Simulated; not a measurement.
**Ag2O: response to strain**

Start from Ag2O (space group Pn-3m, No. 224; a = 4.812 Å). Axes: x, y, z lie along the cube axes.

Strains are applied to the cell and any free atomic positions relax; under biaxial strain the out-of-plane vector relaxes too.

All numbers come from PBE (PAW, without spin-orbit coupling).

Notes on the quantities. pressure: mean of the normal stresses, compression positive; energy relative to the base: free energy F.

```json
[
 {"change": "base", "pressure": "0.0 GPa", "energy relative to the base": "0 meV/atom", "shortest interatomic distance": "2.084 Å"},
 {"change": "biaxial strain +0.60 %, plane normal [001], relaxed out of plane", "pressure": "-0.1 GPa", "energy relative to the base": "0.0 meV/atom", "shortest interatomic distance": "2.084 Å"},
 {"change": "biaxial strain +1.20 %, plane normal [001], relaxed out of plane", "pressure": "-0.1 GPa", "energy relative to the base": "+0.2 meV/atom", "shortest interatomic distance": "2.085 Å"},
 {"change": "biaxial strain +1.80 %, plane normal [001], relaxed out of plane", "pressure": "-0.2 GPa", "energy relative to the base": "+0.5 meV/atom", "shortest interatomic distance": "2.086 Å"},
 {"change": "biaxial strain +2.40 %, plane normal [001], relaxed out of plane", "pressure": "-0.2 GPa", "energy relative to the base": "+0.9 meV/atom", "shortest interatomic distance": "2.087 Å"},
 {"change": "biaxial strain +3.00 %, plane normal [001], relaxed out of plane", "pressure": "?", "energy relative to the base": "?", "shortest interatomic distance": "?"}
]
```

Question: Complete the table.

Answer: 
- biaxial strain +3.00 %, plane normal [001], relaxed out of plane, pressure: -0.3 GPa
- biaxial strain +3.00 %, plane normal [001], relaxed out of plane, energy relative to the base: +1.4 meV/atom
- biaxial strain +3.00 %, plane normal [001], relaxed out of plane, shortest interatomic distance: 2.088 Å

A case with no gap was solved on a k-mesh chosen for an insulator, which is coarse for it. Whether these cells are dynamically stable was not tested. Ag2O is a semiconductor with a filled Ag d shell, and PBE strongly underestimates its gap. All final runs are without spin polarisation.
